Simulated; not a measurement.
Start of a relaxation of (ZnS)6/(ZnSe)6 zinc blende (001) superlattice on ZnSe:

```xyz
24
Lattice="4.0540 0.0000 0.0000 0.0000 4.0540 0.0000 0.0000 0.0000 32.9160" Properties=species:S:1:pos:R:3 pbc="T T T"
Zn     0.0000     0.0000     0.0000
S      2.0270     0.0000     1.3100
Zn     2.0270     2.0270     2.6199
S      0.0000     2.0270     3.9299
Zn     0.0000     0.0000     5.2398
S      2.0270     0.0000     6.5498
Zn     2.0270     2.0270     7.8598
S      0.0000     2.0270     9.1697
Zn     0.0000     0.0000    10.4797
S      2.0270     0.0000    11.7896
Zn     2.0270     2.0270    13.0996
S      0.0000     2.0270    14.4095
Zn     0.0000     0.0000    15.7195
Se     2.0270     0.0000    17.1526
Zn     2.0270     2.0270    18.5856
Se     0.0000     2.0270    20.0186
Zn     0.0000     0.0000    21.4517
Se     2.0270     0.0000    22.8847
Zn     2.0270     2.0270    24.3178
Se     0.0000     2.0270    25.7508
Zn     0.0000     0.0000    27.1838
Se     2.0270     0.0000    28.6169
Zn     2.0270     2.0270    30.0499
Se     0.0000     2.0270    31.4829
```

Method: PBE (plane waves to 420 eV, PAW). Scalar-relativistic, without spin–orbit coupling. Its k-point mesh 6×6×1, Fermi–Dirac width 0.01 eV.

Held fixed: cell quantities a, b, angles; free forces relaxed under 0.02 eV/Å.

Question: What does it relax into, and how much energy is released?

Answer: The energy falls by 0.039 eV, and the end has space group P-4m2, which the start had and the run cannot lower.

```xyz
24
Lattice="4.0540 0.0000 0.0000 0.0000 4.0540 0.0000 0.0000 0.0000 32.4817" Properties=species:S:1:pos:R:3 pbc="T T T"
Zn     0.0000     0.0000     0.1047
S      2.0270     0.0000     1.3844
Zn     2.0270     2.0270     2.6610
S      0.0000     2.0270     3.9347
Zn     0.0000     0.0000     5.2085
S      2.0270     0.0000     6.4823
Zn     2.0270     2.0270     7.7561
S      0.0000     2.0270     9.0298
Zn     0.0000     0.0000    10.3036
S      2.0270     0.0000    11.5774
Zn     2.0270     2.0270    12.8511
S      0.0000     2.0270    14.1277
Zn     0.0000     0.0000    15.4074
Se     2.0270     0.0000    16.8369
Zn     2.0270     2.0270    18.2665
Se     0.0000     2.0270    19.6992
Zn     0.0000     0.0000    21.1317
Se     2.0270     0.0000    22.5642
Zn     2.0270     2.0270    23.9969
Se     0.0000     2.0270    25.4296
Zn     0.0000     0.0000    26.8621
Se     2.0270     0.0000    28.2946
Zn     2.0270     2.0270    29.7273
Se     0.0000     2.0270    31.1569
```
